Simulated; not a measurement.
The reference is GaN in the zinc blende structure (space group F-43m, No. 216).

```yaml
crystal:
  lattice:
    - [0.00000, 2.24896, 2.24896]
    - [2.24896, 0.00000, 2.24896]
    - [2.24896, 2.24896, 0.00000]
  atoms:
    - { symbol: N, position: [0.75000, 0.75000, 0.75000] }
    - { symbol: Ga, position: [0.00000, 0.00000, 0.00000] }
```

The other end (x = 1) is AlN in the zinc blende structure (space group F-43m, No. 216): 10.43 Å³/atom, gap 3.94 eV; this end may not be an ambient phase.

The values are results of r2SCAN (plane waves to 500 eV, PAW, spin-orbit coupling left out), not measurements.

For the base:

Electron mass: 0.17 mₑ (at Γ)
Band gap: 2.17 eV

It is then changed as follows: a fraction x = 0.333 of the Ga sites is given to Al, ordered in a cell of 6 atoms (starting symmetry Imm2) and fully relaxed.

Starting cell:

```
AlGa2N3
1.0
    0.00000    -2.22801    -2.22801
   -4.45602     0.00000     0.00000
    2.22801     4.45602    -2.22801
N Ga Al
3 2 1
Direct
  0.50000   0.25000   0.00000
  0.83333   0.58333   0.66667
  0.16667   0.91667   0.33333
  0.00000   0.00000   0.00000
  0.33333   0.33333   0.66667
  0.66667   0.66667   0.33333
```

**Question.** What does the calculation give for the electron mass and band gap after the change?

**Answer.** The electron mass goes from 0.17 mₑ (at Γ) to 0.22 mₑ along a, 0.23 mₑ along b, 0.23 mₑ along c (at Γ); the band gap goes up by 0.79 eV to 2.96 eV.

Each cell is one ordered arrangement of few atoms, which overstates ordering effects compared with a random alloy. Effective masses come from finite differences of ±0.01 Å⁻¹. Whether these cells are dynamically stable was not tested. This is not the structure that GaN has at room temperature and ambient pressure. This is not the structure that AlN has at room temperature and ambient pressure.

The program is a first-principles code.
